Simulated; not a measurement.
How far PBE and PBEsol part for Rh2Ge, pressure 7 GPa

Base system: Rh2Ge (space group Pnma, No. 62; a = 5.5152 Å, b = 4.0524 Å, c = 7.6529 Å).

(Cell as relaxed with PBE.)

Levels (PAW, earlier PAW set): PBE (420 eV, no spin-orbit coupling); PBEsol (420 eV, no spin-orbit coupling).

Each level relaxes its own structure.

```json
[
 {"base": "volume per atom", "PBE": "14.25 Å³", "PBEsol": "13.69 Å³"},
 {"base": "band gap", "PBE": "zero", "PBEsol": "zero"}
]
```

Modification: cell and atoms relaxed at a pressure of 7 GPa.

| quantity | PBE | PBEsol |
|---|---|---|
| volume per atom | 13.80 Å³ | 13.31 Å³ |
| band gap | zero | zero |

PBE's volume per atom lies 0.49 Å³ above PBEsol's (3.7 %); the two agree on the band gap. Neither level is exact; PBEsol is the comparison here, not a measurement.

Load acts through the strain it causes; cell and atoms are relaxed under it. No phonon test of stability was made. Competing high-pressure phases were not computed. The final runs are not spin-polarised. Rh2Ge is a metal at both levels, with and without the load.
